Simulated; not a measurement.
System: SnS (Cmcm, No. 63; start COD 9008295; the formula has other measured phases). Method: G0W0@PBEsol (plane waves, hard PAW, contour deformation).

The same calculation (at the measured cell, 24.863 Å³/atom) with different numerical settings; throughout: k mesh 2×2×2:

| run | response cutoff (eV) | empty bands | quasiparticle gap on the mesh (eV) | quasiparticle gap at Γ (eV) | rough time |
|---|---|---|---|---|---|
| 1 | 100 | 415 | 0.989 | 4.451 | 100 core-s |
| 2 | 150 | 762 | 1.048 | 4.539 | 9 core-min |
| 3 | 200 | 1173 | 1.078 | 4.579 | 30 core-min |
| 4 | 250 | 1640 | 1.094 | 4.601 | 60 core-min |

In the column quasiparticle gap at Γ (eV) the first row differs from the last by -0.150 and the next to last by -0.022.

The last row is no converged limit: other settings stay fixed.

Spin–orbit coupling is not included.

Note: filled d or f shells below the valence bands can shift G0W0 gaps through exchange with them, which wasn't tested here.
